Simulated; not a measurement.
## ZnSe in the rock salt structure (space group Fm-3m, No. 225; a hypothetical phase, not in the database extracts checked)

```cif
data_SeZn
_chemical_formula_sum 'Zn1 Se1'
_space_group_name_H-M_alt 'P 1'
_space_group_IT_number 1
_cell_length_a 3.72680
_cell_length_b 3.72680
_cell_length_c 3.72680
_cell_angle_alpha 60.000
_cell_angle_beta 60.000
_cell_angle_gamma 60.000
loop_
_space_group_symop_operation_xyz
  'x, y, z'
loop_
_atom_site_label
_atom_site_type_symbol
_atom_site_fract_x
_atom_site_fract_y
_atom_site_fract_z
_atom_site_occupancy
Zn1 Zn 0.00000 0.00000 0.00000 1
Se1 Se 0.50000 0.50000 0.50000 1
```

All numbers come from DFT with PBEsol, PAW potentials and a 420 eV plane-wave cutoff, no spin-orbit coupling. Γ-centred 15×15×15 mesh, Fermi–Dirac width 0.05 eV.

| Item | Result |
|---|---|
| Volume per atom | 18.30 Å³ |
| Density | 6.55 g/cm³ |
| Band gap | zero |
| Total energy | -4352.969 eV/atom (σ→0; compares only within this code and set-up) |

No phonon test of stability was made. The base started in Pnma and relaxed to Fm-3m at this level. The final runs are not spin-polarised.
